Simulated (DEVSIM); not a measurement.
System: Al/Ta2O5/SiO2/p-Si capacitor, at 400 K.

```
layer (left to right)  material  thickness (nm)  Na (cm⁻³)
---------------------  --------  --------------  ---------
1                         Ta2O5            3.10          -
2                          SiO2           0.790          -
3                            Si            1100     2.6e17
```

Metal gate on the left, work function 4.1 eV. Fixed charge at the semiconductor interface 1.8e10 cm⁻² (in units of +e); no interface traps.

Constants are typed, rounded textbook-type inputs, not results; the design itself was drawn at random and stands for no fabricated device. Values at 300 K; Nc and Nv go as T^1.5, mobilities as T to minus their exponent, the gap by Varshni's rule with the affinity fixed.

| parameter | Ta2O5 | SiO2 | Si |
|---|---|---|---|
| gap (eV) | 4.4 | 9 | 1.124 |
| affinity (eV) | 3.3 | 0.9 | 4.05 |
| permittivity | 24 | 3.9 | 11.7 |
| Nc (cm⁻³) | - | - | 2.86e19 |
| Nv (cm⁻³) | - | - | 3.1e19 |
| Varshni α (eV/K) | - | - | 0.000473 |
| Varshni β (K) | - | - | 636 |

Simulated with DEVSIM: 1D Poisson equation in equilibrium, Boltzmann statistics, complete ionisation; no quantum confinement or tunnelling. Metal contacts follow the ideal Schottky-Mott rule: no Fermi-level pinning, no interface dipoles.

Question: Tabulate band edges, carrier densities and field at -0.3 V on the gate.

Answer: Energies count from the Fermi level of the right contact; mesh points crowd at the junctions.

| x (μm) | Ec (eV) | Ev (eV) | n (cm⁻³) | p (cm⁻³) | field (V/cm) |
|---|---|---|---|---|---|
| 0.000 | 1.100 | -3.300 | < 1e2 | < 1e2 | 92000 |
| 0.0008620 | 1.108 | -3.292 | < 1e2 | < 1e2 | 92000 |
| 0.001903 | 1.118 | -3.282 | < 1e2 | < 1e2 | 92000 |
| 0.002814 | 1.126 | -3.274 | < 1e2 | < 1e2 | 92000 |
| 0.003538 | 3.554 | -5.446 | < 1e2 | < 1e2 | 570000 |
| 0.004201 | 0.430 | -0.666 | 1.7e14 | 1.9e11 | 190000 |
| 0.005625 | 0.457 | -0.640 | 7.7e13 | 4.2e11 | 180000 |
| 0.009951 | 0.533 | -0.563 | 8.4e12 | 3.8e12 | 170000 |
| 0.01694 | 0.640 | -0.456 | 3.8e11 | 8.6e13 | 140000 |
| 0.03164 | 0.802 | -0.294 | 3.4e9 | 9.4e15 | 81000 |
| 0.05961 | 0.908 | -0.189 | 1.6e8 | 2.0e17 | 9600 |
| 0.1445 | 0.917 | -0.180 | 1.2e8 | 2.6e17 | ≈ 0 |
| 0.2912 | 0.917 | -0.180 | 1.2e8 | 2.6e17 | ≈ 0 |
| 0.5539 | 0.917 | -0.180 | 1.2e8 | 2.6e17 | ≈ 0 |
| 0.8839 | 0.917 | -0.180 | 1.2e8 | 2.6e17 | ≈ 0 |
| 0.9927 | 0.917 | -0.180 | 1.2e8 | 2.6e17 | ≈ 0 |
| 1.050 | 0.917 | -0.180 | 1.2e8 | 2.6e17 | ≈ 0 |
| 1.077 | 0.917 | -0.180 | 1.2e8 | 2.6e17 | ≈ 0 |
| 1.094 | 0.917 | -0.180 | 1.2e8 | 2.6e17 | ≈ 0 |
| 1.099 | 0.917 | -0.180 | 1.2e8 | 2.6e17 | ≈ 0 |
| 1.102 | 0.917 | -0.180 | 1.2e8 | 2.6e17 | ≈ 0 |
| 1.104 | 0.917 | -0.180 | 1.2e8 | 2.6e17 | ≈ 0 |
